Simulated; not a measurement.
A periodic model of molten Ge12Sb12Te30C3: The frame is taken from the liquid, at a set temperature of 1100 K (mean kinetic temperature of the stretch 1101 K), run with the CHGNet potential and a short-range wall. The volume is set by the preparation, not predicted. It is a model cell: composition and starting density were chosen by hand, and all elements were melted together. Levels lie close to the Fermi energy in this frame, and no moments were tried. The stretch lasted under a few ps.

```yaml
crystal:
  lattice:
    - [12.11627, 0.00000, 0.00000]
    - [0.00000, 12.11627, 0.00000]
    - [0.00000, 0.00000, 12.11627]
  atoms:
    - { symbol: Ge, position: [0.81472, 0.79825, 0.39583] }
    - { symbol: Ge, position: [0.33686, 0.38655, 0.57616] }
    - { symbol: Ge, position: [0.45286, 0.89806, 0.38596] }
    - { symbol: Ge, position: [0.62613, 0.51103, 0.77468] }
    - { symbol: Ge, position: [0.82762, 0.16178, 0.76301] }
    - { symbol: Ge, position: [0.08082, 0.51945, 0.04072] }
    - { symbol: Ge, position: [0.20933, 0.28841, 0.10731] }
    - { symbol: Ge, position: [0.30656, 0.63634, 0.81915] }
    - { symbol: Ge, position: [0.23132, 0.28163, 0.39595] }
    - { symbol: Ge, position: [0.14833, 0.73920, 0.02965] }
    - { symbol: Ge, position: [0.32816, 0.88704, 0.19448] }
    - { symbol: Ge, position: [0.04647, 0.99683, 0.55811] }
    - { symbol: Sb, position: [0.78666, 0.42828, 0.52741] }
    - { symbol: Sb, position: [0.08356, 0.74771, 0.29866] }
    - { symbol: Sb, position: [0.39361, 0.35061, 0.20048] }
    - { symbol: Sb, position: [0.97852, 0.50125, 0.31492] }
    - { symbol: Sb, position: [0.77537, 0.39485, 0.05512] }
    - { symbol: Sb, position: [0.09643, 0.84928, 0.78437] }
    - { symbol: Sb, position: [0.50109, 0.19587, 0.83476] }
    - { symbol: Sb, position: [0.61531, 0.93751, 0.61036] }
    - { symbol: Sb, position: [0.47034, 0.51225, 0.92101] }
    - { symbol: Sb, position: [0.92552, 0.25826, 0.30507] }
    - { symbol: Sb, position: [0.69703, 0.56880, 0.20441] }
    - { symbol: Sb, position: [0.38754, 0.89027, 0.92045] }
    - { symbol: Te, position: [0.02457, 0.30392, 0.98185] }
    - { symbol: Te, position: [0.21628, 0.49068, 0.24864] }
    - { symbol: Te, position: [0.62916, 0.92537, 0.86043] }
    - { symbol: Te, position: [0.73500, 0.61693, 0.93470] }
    - { symbol: Te, position: [0.31571, 0.33907, 0.79383] }
    - { symbol: Te, position: [0.93791, 0.22003, 0.54956] }
    - { symbol: Te, position: [0.34778, 0.93593, 0.68834] }
    - { symbol: Te, position: [0.55958, 0.39488, 0.36793] }
    - { symbol: Te, position: [0.23565, 0.88090, 0.39794] }
    - { symbol: Te, position: [0.91162, 0.63881, 0.50829] }
    - { symbol: Te, position: [0.84345, 0.90221, 0.61641] }
    - { symbol: Te, position: [0.12028, 0.13214, 0.21129] }
    - { symbol: Te, position: [0.11773, 0.08755, 0.77672] }
    - { symbol: Te, position: [0.06752, 0.62289, 0.84125] }
    - { symbol: Te, position: [0.58805, 0.70310, 0.63473] }
    - { symbol: Te, position: [0.68542, 0.21357, 0.96526] }
    - { symbol: Te, position: [0.35145, 0.64444, 0.60405] }
    - { symbol: Te, position: [0.89052, 0.39856, 0.75110] }
    - { symbol: Te, position: [0.37273, 0.17537, 0.05195] }
    - { symbol: Te, position: [0.88331, 0.77194, 0.12977] }
    - { symbol: Te, position: [0.29678, 0.14447, 0.53876] }
    - { symbol: Te, position: [0.57169, 0.90326, 0.19334] }
    - { symbol: Te, position: [0.68352, 0.09016, 0.40235] }
    - { symbol: Te, position: [0.54227, 0.70150, 0.32062] }
    - { symbol: Te, position: [0.89456, 0.96818, 0.90302] }
    - { symbol: Te, position: [0.86837, 0.98306, 0.29087] }
    - { symbol: Te, position: [0.58775, 0.32018, 0.63679] }
    - { symbol: Te, position: [0.41337, 0.65276, 0.09436] }
    - { symbol: Te, position: [0.11520, 0.38610, 0.57646] }
    - { symbol: Te, position: [0.44756, 0.11268, 0.32952] }
    - { symbol: C, position: [0.83036, 0.39030, 0.24679] }
    - { symbol: C, position: [0.26230, 0.75440, 0.91257] }
    - { symbol: C, position: [0.18392, 0.82538, 0.16512] }
```

Computed with PBE-D3(BJ), scalar-relativistic without spin-orbit coupling, PAW (unnamed code default set, large-core Te) (plane waves to 420 eV). Sampling: one k-point at (1/4, 1/4, 1/4); Fermi-Dirac width 0.1 eV; no spin polarisation. One k-point is coarse where levels lie close to the Fermi energy, as here: forces can move by some tenths of an eV/Å on a denser mesh.

**Question.** What static pressure (without the ions' kinetic part) does the frame have on this sampling and cutoff?

**Answer.** 0.66 GPa

**Question.** Give the DFT forces beside those of the CHGNet potential, and the mean absolute difference of the components.

**Answer.** 
```
atom     Fx     Fy     Fz  Fx CHGNet  Fy CHGNet  Fz CHGNet
----  -----  -----  -----  ---------  ---------  ---------
Ge1   -1.08   0.13   0.25      -0.36       0.19      -0.13
Ge2    1.13   0.30   0.16       0.29       0.36       0.04
Ge3    0.88   0.26   1.14       0.73       0.21       0.39
Ge4    0.63   0.03  -0.91       0.29       0.24      -0.62
Ge5   -0.09   0.11   0.21       0.27       0.08       0.35
Ge6   -0.72   0.30   0.41      -0.05      -0.08       0.09
Ge7   -2.14   0.48  -0.75      -1.85       0.97      -0.70
Ge8   -0.22  -0.94  -0.14       0.16      -0.71      -0.06
Ge9   -0.70   0.65  -1.33      -0.62       0.33      -0.29
Ge10   0.50   0.76   0.62       0.53       0.60       0.75
Ge11  -0.56   0.28  -1.16      -0.49      -0.16      -0.73
Ge12   0.22   0.21   0.33       0.08       0.36       0.38
Sb13  -0.08  -0.20   0.20      -0.28      -0.06       0.23
Sb14  -0.26  -0.16  -1.52      -0.35       0.09      -1.31
Sb15   2.34   0.72   1.11       1.94       0.77       0.70
Sb16  -0.68  -0.47  -0.44      -1.07      -0.72      -0.56
Sb17   1.24   1.08   0.75       1.06       1.17       1.35
Sb18   0.08   0.78  -0.26      -0.10       0.70      -0.04
Sb19  -0.92  -0.64  -0.86      -0.57      -0.24      -0.76
Sb20  -0.92   0.77   0.01      -0.55       0.36       0.18
Sb21  -0.89  -0.63   0.02      -0.62      -0.21       0.25
Sb22  -0.03  -0.77   0.02       0.22      -0.47      -0.20
Sb23   0.19  -0.74   0.21       0.54      -0.49       0.09
Sb24  -0.25  -0.05   0.03      -0.04      -0.32      -0.59
Te25  -0.20   0.19  -0.38      -0.08       0.36       0.07
Te26  -0.57   1.13   0.34      -0.61       0.77       0.39
Te27   0.43  -0.18   0.42      -0.34       0.05      -0.04
Te28   0.37   0.32   0.44       0.01      -0.05       0.38
Te29  -0.26   0.26   0.44      -0.10       0.37       0.32
Te30  -0.39  -0.60  -0.43      -0.15      -0.58       0.05
Te31  -0.02   0.06   0.51       0.17      -0.01       0.53
Te32   0.47   0.66  -0.21       0.43       0.39       0.13
Te33  -0.20   0.78   1.71      -0.56       0.25       0.88
Te34   0.45  -0.38   0.73       0.21      -0.38       0.29
Te35   0.92  -0.65  -0.05       0.58      -0.06      -0.15
Te36  -0.02  -0.73   1.24      -0.52      -0.63       0.77
Te37  -0.17   0.30  -0.32      -0.26      -0.36      -0.21
Te38  -0.79  -1.82  -0.89      -0.40      -0.64      -0.50
Te39  -0.36  -0.86  -0.34      -0.07      -0.44       0.15
Te40   0.34  -1.10   0.18       0.31      -1.21      -0.06
Te41   0.24   0.01  -0.03       0.00      -0.13       0.00
Te42  -0.23   0.16   0.25      -0.47      -0.41      -0.14
Te43   1.30  -2.19  -1.61       1.23      -1.79      -1.39
Te44   0.21  -0.47   0.04       0.08      -0.28       0.48
Te45   0.50  -0.97   0.85       0.37      -0.47       0.60
Te46   0.66   0.03  -0.27       0.33       0.08      -0.47
Te47   0.20   0.25   0.22      -0.04      -0.20       0.12
Te48   0.31  -0.41   0.38      -0.03      -0.36       0.35
Te49  -0.07   0.28  -0.09       0.12       0.25      -0.31
Te50   0.26   0.77  -0.50       0.01       0.21      -0.11
Te51   0.11  -0.33  -0.29       0.12      -0.08      -0.06
Te52  -0.08   0.61   0.59       0.22       0.03       0.00
Te53  -0.43   0.44  -0.24       0.19       0.31      -0.26
Te54  -0.13   0.63   0.29       0.34       0.25       0.24
C55   -0.02   0.87  -0.66       0.08       1.48      -0.96
C56    0.54   1.76   0.19       0.19       1.10      -0.10
C57   -1.09  -1.09  -0.61      -0.53      -0.77       0.21
```
(forces in eV/Å)
Mean absolute difference 0.286 eV/Å against an r.m.s. DFT component of 0.69 eV/Å.
